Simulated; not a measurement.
YN under load (space group I4/mmm), r2SCAN with spin-orbit coupling, rigid bands. Condition of this run: biaxial stress xx = yy = 1 GPa (compression positive) (the target of the relaxation). Band gap 0.55 eV, N_c = 1.20e19 cm⁻³ and N_v = 2.08e19 cm⁻³ at 300 K, conductivity masses along z (a = (0.00, 2.44, 2.45) Å; b = (2.44, 0.00, 2.45) Å; c = (2.44, 2.44, 0.00) Å) of 0.203 mₑ (electrons) and 0.733 mₑ (holes). Take k_BT = 0.02585 eV.

Question: Find the intrinsic carrier density and the intrinsic Fermi level.

Answer: n_i = √(N_c N_v) exp(−E_g/2k_BT) = 1.58e19 × exp(−10.64) = 3.8e14 cm⁻³. The level lies (k_BT/2) ln(N_v/N_c) = 7 meV from mid-gap (positive towards the conduction band). Each 0.1 eV added to the gap lowers n_i by a factor of 6.9.

Question: What thermal injection velocity √(2k_BT/πm) limits a ballistic channel along the direction named?

Answer: 1.19e7 cm/s for electrons and 6.28e6 cm/s for holes, a ratio of √(m_h/m_e) = 1.90, for dilute carriers.

Question: What built-in voltage has an abrupt junction with N_A = 1e17 and N_D = 1e17 cm⁻³, all dopants ionised?

Answer: V_bi = E_g/e − (k_BT/e) ln(N_c N_v/(N_A N_D)) = 0.55 − 0.02585 × 10.13 = 0.29 V, for the computed gap.

Rigid bands with the computed gap; masses take one relaxation time for all states.
